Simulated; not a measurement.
A slab with vacuum along the third vector:

```
CELL_PARAMETERS angstrom
      3.94121     0.00000     0.00000
      0.00000     5.57371     0.00000
      0.00000     0.00000    28.00000
ATOMIC_POSITIONS crystal
  Ba 0.50000 0.50000 0.29110
  O  0.50000 0.00000 0.29937
  Ba 0.00000 0.00000 0.35581
  O  0.00000 0.50000 0.34950
  Ba 0.50000 0.50000 0.43056
  O  0.50000 0.00000 0.43323
  Ba 0.00000 0.00000 0.50000
  O  0.00000 0.50000 0.50000
  Ba 0.50000 0.50000 0.56944
  O  0.50000 0.00000 0.56677
  Ba 0.00000 0.00000 0.64419
  O  0.00000 0.50000 0.65050
  Ba 0.50000 0.50000 0.70890
  O  0.50000 0.00000 0.70063
```

Model: 14-atom slab, Ba7O7, 11.8 Å thick at the start, 7x5x1 mesh, Fermi-Dirac 0.025 eV, dipole correction, all atoms relaxed; start symmetry kept, larger cells not searched; no spin, no spin-orbit, no U.

Problem. Predict the electron affinity (the ionisation potential less the bulk band gap) from the program with PBE.

Solution. 1.19 eV

Problem. Estimate the surface energy (mean of both faces) that PBE returns for this input.

Solution. 0.73 J/m²

Problem. Estimate the ionisation potential (bulk valence edge below the top vacuum level) that PBE returns for this input.

Solution. 3.30 eV
